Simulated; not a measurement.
Here is the system:

```yaml
crystal:
  lattice:
    - [1.67799, 0.94786, 8.70467]
    - [-1.67799, 0.94786, 8.70467]
    - [0.00000, -1.89573, 8.70467]
  atoms:
    - { symbol: In, position: [0.99749, 0.99749, 0.99579] }
    - { symbol: Ga, position: [0.21234, 0.21234, 0.21405] }
    - { symbol: Zn, position: [0.78010, 0.78010, 0.78241] }
    - { symbol: O, position: [0.13949, 0.13949, 0.13082] }
    - { symbol: O, position: [0.87563, 0.87563, 0.88609] }
    - { symbol: O, position: [0.29081, 0.29081, 0.28421] }
    - { symbol: O, position: [0.70415, 0.70415, 0.70662] }
```

No spin polarisation.

Level of theory: PBE, PAW, cutoff 420 eV, scalar-relativistic without spin-orbit coupling, earlier PAW set. Settings: 11×11×11 k-points, 0.05 eV Fermi–Dirac smearing.

### Question
Predict the space group, stress and band gap.

### Answer
* **Space group**: Cm (No. 8)
* **Stress (xx, yy, zz, yz, xz, xy; compression positive)**: (2.92, 5.23, 2.51, 0.18, 0.00, 0.00) GPa
* **Band gap**: 1.15 eV

The cells carry an imposed strain or load. Whether these cells are dynamically stable was not tested. The cell was made from ZnInGaO$_{4}$ (space group R3m, No. 160) by this change: uniaxial strain ε_yy = −2.16 %.
